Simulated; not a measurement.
A structure of Pb 3C slid on a slip plane off equilibrium:

```
CELL_PARAMETERS angstrom
      3.56355     0.00000     0.00000
     -1.78178     3.08613     0.00000
      0.00000     0.82297    26.18665
ATOMIC_POSITIONS crystal
  Pb 0.00000 0.00000 0.00000
  Pb 0.31852 0.63704 0.11111
  Pb 0.63704 0.27408 0.22222
  Pb 0.95556 0.91111 0.33333
  Pb 0.27407 0.54815 0.44444
  Pb 0.59259 0.18519 0.55556
  Pb 0.91111 0.82222 0.66667
  Pb 0.22963 0.45926 0.77778
  Pb 0.54815 0.09630 0.88889
```

The numbers are results of PBE (plane waves to 420 eV, PAW), not measurements. Spin–orbit coupling is left out. Its k-point mesh 27×27×5, Fermi–Dirac width 0.1 eV.

### Question
What forces act on the atoms (eV/Å, in the order given)?

### Answer
```tsv
atom	Fx	Fy	Fz
Pb1	0.000	-0.038	0.105
Pb2	0.000	-0.003	0.005
Pb3	0.000	-0.005	-0.011
Pb4	0.000	0.004	0.003
Pb5	0.000	0.000	0.000
Pb6	0.000	-0.004	-0.003
Pb7	0.000	0.005	0.011
Pb8	0.000	0.003	-0.005
Pb9	0.000	0.038	-0.105
```
